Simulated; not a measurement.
InP (I-4m2), PBEsol with spin-orbit coupling, rigid bands: Condition of this run: biaxial stress xx = yy = 2 GPa (compression positive) (the target of the relaxation). band gap 0.57 eV, N_c = 3.48e17 cm⁻³ and N_v = 9.52e18 cm⁻³ at 300 K, conductivity masses along y (a = (0.00, 2.88, 3.01) Å; b = (2.88, 0.00, 3.01) Å; c = (2.88, 2.88, 0.00) Å) of 0.0592 mₑ (electrons) and 0.365 mₑ (holes). Take k_BT = 0.02585 eV.

Question: What thermal injection velocity √(2k_BT/πm) limits a ballistic channel along the direction named?

Answer: 2.21e7 cm/s for electrons and 8.91e6 cm/s for holes, a ratio of √(m_h/m_e) = 2.48, for dilute carriers.

Question: Find the intrinsic carrier density and the intrinsic Fermi level.

Answer: n_i = √(N_c N_v) exp(−E_g/2k_BT) = 1.82e18 × exp(−11.02) = 3.0e13 cm⁻³. The level lies (k_BT/2) ln(N_v/N_c) = 43 meV from mid-gap (positive towards the conduction band). Each 0.1 eV added to the gap lowers n_i by a factor of 6.9.

Question: What built-in voltage has an abrupt junction with N_A = 1e17 and N_D = 1e17 cm⁻³, all dopants ionised?

Answer: V_bi = E_g/e − (k_BT/e) ln(N_c N_v/(N_A N_D)) = 0.57 − 0.02585 × 5.80 = 0.42 V. It follows the computed gap one for one.

Rigid, parabolic bands with the computed gap. PBEsol puts InP's gap far below the measured one, so the real n_i is lower by orders of magnitude and the real V_bi is higher. The masses take one relaxation time for all states.
